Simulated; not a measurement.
Take SnTe in the rock salt structure (space group Fm-3m, No. 225; a = 6.370 Å) as the base.

Structures relaxed with plane-wave PAW DFT at the r2SCAN level (unnamed code 500 eV), no spin-orbit coupling.

Base:

Simulated powder pattern, Cu Kα1, λ = 1.54056 Å (kinematic, ideal powder, no thermal factors, no anomalous dispersion; the 14 strongest lines at most, above 2 %, up to 2θ = 90°):

```tsv
2θ (°)	I/Imax (%)	hkl
27.99	100	(200)
40.00	76	(220)
49.53	27	(222)
57.86	13	(400)
65.48	35	(420)
72.66	25	(422)
86.33	8.2	(440)
```

After one change:

Simulated powder pattern, Cu Kα1, λ = 1.54056 Å (kinematic, ideal powder, no thermal factors, no anomalous dispersion; the 18 strongest lines at most, above 2 %, up to 2θ = 90°):

| 2θ (°) | I/Imax (%) |
|---|---|
| 28.81 | 100 |
| 41.20 | 75 |
| 51.05 | 27 |
| 59.68 | 12 |
| 67.60 | 34 |
| 75.10 | 25 |
| 89.45 | 8.3 |

Problem. Name the change that was made.
A. P = 30 GPa
B. P = 4.5 GPa
C. P = −2 GPa
D. P = 0.9 GPa

Solution. B, P = 4.5 GPa. Its volume per atom is 29.68 Å³ against 32.30 Å³, and its space group is Fm-3m (No. 225).

Relaxations can't break the symmetry they start with, and stability was not tested. The cell may lie outside the range where this phase exists.
